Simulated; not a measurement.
# Effect of strain tensor (xx, yy, zz, yz, xz, xy) = (−2.23, −1.35, −0.01, +0.20, −0.08, +0.82) % on WC

Consider WC (space group P-6m2, No. 187; a = 2.8991 Å, c = 2.8268 Å; relaxed with 0.1 eV smearing). Axes: x lies along a and z along c of the hexagonal cell.

Modification: strain tensor (xx, yy, zz, yz, xz, xy) = (−2.23, −1.35, −0.01, +0.20, −0.08, +0.82) %, atoms relaxed at fixed cell.

All numbers come from PBEsol, spin-orbit coupling left out. Γ-centred 23×23×20 mesh, Fermi–Dirac width 0.1 eV.

```json
[
 {"quantity": "space group", "base": "P-6m2 (No. 187)", "changed": "P1 (No. 1)", "shift": "–"},
 {"quantity": "shortest interatomic distance", "base": "4.140 bohr", "changed": "4.079 bohr", "shift": "-0.061 bohr"},
 {"quantity": "energy relative to the base (free energy F)", "base": "0 meV/atom", "changed": "+24 meV/atom", "shift": "+24 meV/atom"},
 {"quantity": "pressure (mean of the normal stresses, compression positive)", "base": "0.0 GPa", "changed": "15.4 GPa", "shift": "+15.4 GPa"},
 {"quantity": "band gap", "base": "zero", "changed": "zero", "shift": "–"},
 {"quantity": "stress (xx, yy, zz, yz, xz, xy; compression positive)", "base": "–", "changed": "(21.7, 17.0, 7.4, -1.4, 0.6, -4.4) GPa", "shift": "–"}
]
```

Final structure:

```yaml
crystal:
  lattice:
    - [2.83446, 0.02363, -0.00217]
    - [-1.39677, 2.46499, 0.00598]
    - [-0.00212, 0.00551, 2.82652]
  atoms:
    - { symbol: W, position: [0.00081, 0.99928, 0.00003] }
    - { symbol: C, position: [0.66586, 0.33406, 0.49997] }
```

Cost of the whole job for the changed cell (relaxation, final SCF and bands): about 12 core-minutes (a rough figure).

No phonon test of stability was made. All final runs are without spin polarisation.
